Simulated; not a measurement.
Start from TiC in the rock salt structure (space group Fm-3m, No. 225).

TiC is modelled in the cubic space group Fm-3m (No. 225), the rock salt structure, Pearson symbol cF8. Cell: a = 4.328 Å, b = 4.328 Å, c = 4.328 Å, α = 90.00°, β = 90.00°, γ = 90.00°. C on 4a is surrounded by 6 Ti at 2.164 Å (octahedral). Ti on 4b is surrounded by 6 C at 2.164 Å and 12 Ti at 3.060 Å. (Neighbours: up to the widest gap in distance over summed covalent radii, below 1.35, at either atom; cation-cation and far metal-metal contacts left out.)
(The calculation used a cell of 2 atoms; values per cell refer to that cell.)

Level of theory: r2SCAN, PAW, cutoff 500 eV, spin-orbit coupling left out.

One change was made to it. Results:

| quantity | base | after |
|---|---|---|
| shortest interatomic distance | 2.164 Å | 2.128 Å |
| density | 4.91 g/cm³ | 5.50 g/cm³ |
| space group | Fm-3m (No. 225) | Fm-3m (No. 225) |

Problem. Name the change that was made.
A) C → Ge
B) C → O
C) Ti → Hf
D) C → Pb

Solution. B, C → O. For comparison, the shortest interatomic distance in the other runs: C → Pb gives 2.843 Å; C → Ge gives 2.587 Å; Ti → Hf gives 2.320 Å.

A substituted structure can be a hypothetical phase: it was relaxed in the symmetry of its start and not tested for stability. No Hubbard U is applied, and the spin state is the run's own (TiO without spin polarisation). Real rock salt TiO is a metal with many vacancies on both sublattices, which the ideal cell used here leaves out. No spin polarisation for TiC, TiPb, TiGe and HfC.
